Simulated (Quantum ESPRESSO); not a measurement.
# Worked example: self-consistent single point of HfPd2 (I4/mmm, 3 atoms in the cell) in Quantum ESPRESSO

Computed with LDA (PZ), GBRV 1.5 ultrasoft (LDA) pseudopotentials (plane waves; Quantum ESPRESSO 7.5).

The input file:

```fortran
&CONTROL
 calculation = 'scf'
 prefix = 'scf'
 outdir = './work'
 pseudo_dir = './'
 tprnfor = .true.
 tstress = .true.
/
&SYSTEM
 ibrav = 0
 nat = 3
 ntyp = 2
 ecutwfc = 40
 ecutrho = 320
 occupations = 'smearing'
 smearing = 'fd'
 degauss = 0.0073499
/
&ELECTRONS
 conv_thr = 1e-10
/
ATOMIC_SPECIES
Hf   178.4900  hf_lda_v1.uspp.F.UPF
Pd   106.4200  pd_lda_v1.4.uspp.F.UPF
ATOMIC_POSITIONS {crystal}
Hf    0.0000000000    0.0000000000    0.0000000000
Pd    0.3390300000    0.3390300000    0.0000000000
Pd    0.6609700000    0.6609700000    0.0000000000
K_POINTS {automatic}
6 6 6  0 0 0
CELL_PARAMETERS {angstrom}
  -1.6945310000     1.6945310000     4.3440140000
   1.6945310000    -1.6945310000     4.3440140000
   1.6945310000     1.6945310000    -4.3440140000
```

Log, with long lists cut:

```
     Message from routine setup:
     using ibrav=0 with symmetry is DISCOURAGED, use correct ibrav instead
     G-vector sticks info
     --------------------
     sticks:   dense  smooth     PW     G-vecs:    dense   smooth      PW
     Sum        1895     939    359                32547    11493    2645

     bravais-lattice index     =            0
     lattice parameter (alat)  =       9.3753  a.u.
     unit-cell volume          =     336.7029 (a.u.)^3
     number of atoms/cell      =            3
     number of atomic types    =            2
     number of electrons       =        44.00
     number of Kohn-Sham states=           26
     kinetic-energy cutoff     =      40.0000  Ry
     charge density cutoff     =     320.0000  Ry
     scf convergence threshold =      1.0E-10
     mixing beta               =       0.7000
     number of iterations used =            8  plain     mixing
     Exchange-correlation=  SLA  PZ   NOGX NOGC
                           (   1   1   0   0   0   0   0)

     crystal axes: (cart. coord. in units of alat)
               a(1) = (  -0.341558   0.341558   0.875601 )
               a(2) = (   0.341558  -0.341558   0.875601 )
               a(3) = (   0.341558   0.341558  -0.875601 )

     reciprocal axes: (cart. coord. in units 2 pi/alat)
               b(1) = (  0.000000  1.463881  0.571037 )
               b(2) = (  1.463881  0.000000  0.571037 )
               b(3) = (  1.463881  1.463881  0.000000 )

     ./hf_lda_v1.uspp.F.UPF
     Pseudo is Ultrasoft + core correction, Zval = 12.0
     Using radial grid of  921 points,  8 beta functions with:
     Q(r) pseudized with  6 coefficients,  rinner =    1.200   1.200   1.200
                                                       1.200   1.200   1.200
                                                       1.200

     ./pd_lda_v1.4.uspp.F.UPF
     Pseudo is Ultrasoft + core correction, Zval = 16.0
     Using radial grid of  887 points,  6 beta functions with:
     Q(r) pseudized with  8 coefficients,  rinner =    1.130   1.130   1.130
                                                       1.130   1.130

     atomic species   valence    mass     pseudopotential
     Hf               12.00   178.49000     Hf( 1.00)
     Pd               16.00   106.42000     Pd( 1.00)

     16 Sym. Ops., with inversion, found

   Cartesian axes

     site n.     atom                  positions (alat units)
         1        Hf     tau(   1) = (   0.0000000   0.0000000   0.0000000  )
         2        Pd     tau(   2) = (   0.0000000   0.0000000   0.5937097  )
         3        Pd     tau(   3) = (   0.0000000   0.0000000   1.1574914  )

     number of k points=    30  Fermi-Dirac smearing, width (Ry)=  0.0073
                       cart. coord. in units 2pi/alat
        k(    1) = (   0.0000000   0.0000000   0.0000000), wk =   0.0092593
        k(    2) = (   0.2439801   0.2439801   0.0000000), wk =   0.0370370
        k(    3) = (   0.4879602   0.4879602   0.0000000), wk =   0.0370370
   [... 27 lines left out ...]

     Dense  grid:    32547 G-vectors     FFT dimensions: (  54,  54,  54)

     Smooth grid:    11493 G-vectors     FFT dimensions: (  40,  40,  40)

     Initial potential from superposition of free atoms

     starting charge      41.0000, renormalised to      44.0000

     negative rho (up, down):  2.725E-01 0.000E+00

     Self-consistent Calculation

     iteration #  1     ecut=    40.00 Ry     beta= 0.70
     Davidson diagonalization with overlap
     ethr =  1.00E-02,  avg # of iterations =  2.0

     negative rho (up, down):  2.492E-01 0.000E+00

     total energy              =    -541.47592833 Ry
     estimated scf accuracy    <      22.80264482 Ry

     iteration #  2     ecut=    40.00 Ry     beta= 0.70
     Davidson diagonalization with overlap
     ethr =  1.00E-02,  avg # of iterations =  3.7

     negative rho (up, down):  2.527E-01 0.000E+00

     total energy              =    -554.73303954 Ry
     estimated scf accuracy    <      36.77347571 Ry

     iteration #  3     ecut=    40.00 Ry     beta= 0.70
     Davidson diagonalization with overlap
     ethr =  1.00E-02,  avg # of iterations =  3.1

     negative rho (up, down):  2.592E-01 0.000E+00

     total energy              =    -556.42718255 Ry
     estimated scf accuracy    <       5.01805916 Ry

   [... 10 blocks of this kind left out ...]

     iteration # 14     ecut=    40.00 Ry     beta= 0.70
     Davidson diagonalization with overlap
     ethr =  6.51E-12,  avg # of iterations =  2.2

     negative rho (up, down):  2.660E-01 0.000E+00

     total energy              =    -556.36159288 Ry
     estimated scf accuracy    <          1.1E-10 Ry

     iteration # 15     ecut=    40.00 Ry     beta= 0.70
     Davidson diagonalization with overlap
     ethr =  2.40E-13,  avg # of iterations =  2.7

     negative rho (up, down):  2.660E-01 0.000E+00

     End of self-consistent calculation

          k = 0.0000 0.0000 0.0000 (  1461 PWs)   bands (ev):

   -44.3488 -32.5648 -32.5305 -32.5305 -32.4539 -32.4539 -32.4049 -13.0185
   -12.9095 -12.9095  10.0018  13.3572  13.7315  13.8749  14.0587  14.1664
    14.9242  14.9242  15.0975  15.0975  16.0342  16.9152  19.1430  19.5580
    19.5580  22.1724

          k = 0.2440 0.2440 0.0000 (  1445 PWs)   bands (ev):

   -44.3448 -32.5685 -32.5384 -32.5202 -32.4702 -32.4554 -32.4024 -13.0057
   -12.9663 -12.9608  10.9258  13.5597  13.6753  13.8393  13.9540  14.3626
    14.5984  14.6140  14.8717  15.4461  15.9389  17.4322  19.2083  19.3735
    19.7705  21.6088

   [... 28 blocks of this kind left out ...]

     the Fermi energy is    17.5924 ev

!    total energy              =    -556.36159288 Ry
     estimated scf accuracy    <          1.8E-11 Ry
     smearing contrib. (-TS)   =      -0.00336270 Ry
     internal energy E=F+TS    =    -556.35823018 Ry

     The total energy is F=E-TS. E is the sum of the following terms:
     one-electron contribution =    -121.17844272 Ry
     hartree contribution      =      91.98088295 Ry
     xc contribution           =    -137.62216595 Ry
     ewald contribution        =    -389.53850446 Ry

     convergence has been achieved in  15 iterations

     negative rho (up, down):  2.660E-01 0.000E+00

     Forces acting on atoms (cartesian axes, Ry/au):

     atom    1 type  1   force =     0.00000000    0.00000000    0.00000000
     atom    2 type  2   force =    -0.00000000   -0.00000000    0.00076703
     atom    3 type  2   force =     0.00000000   -0.00000000   -0.00076703

     Total force =     0.001085     Total SCF correction =     0.000009

     negative rho (up, down):  2.660E-01 0.000E+00
          total   stress  (Ry/bohr**3)                   (kbar)     P=      -68.88
  -0.00043705   0.00000000  -0.00000000          -64.29        0.00       -0.00
   0.00000000  -0.00043705  -0.00000000            0.00      -64.29       -0.00
  -0.00000000  -0.00000000  -0.00053056           -0.00       -0.00      -78.05

   JOB DONE.
```

The run converged in 15 iterations.

The starting cell comes from a database of computed structures (which also holds hypothetical and non-ambient phases and stackings), without a prior relaxation at this level. Its lattice was rescaled by up to half a per cent. Spin polarisation is off. With a pressure of about -7 GPa the cell is away from its equilibrium volume at this level.

Cost on one core of a shared machine: roughly 70 s.
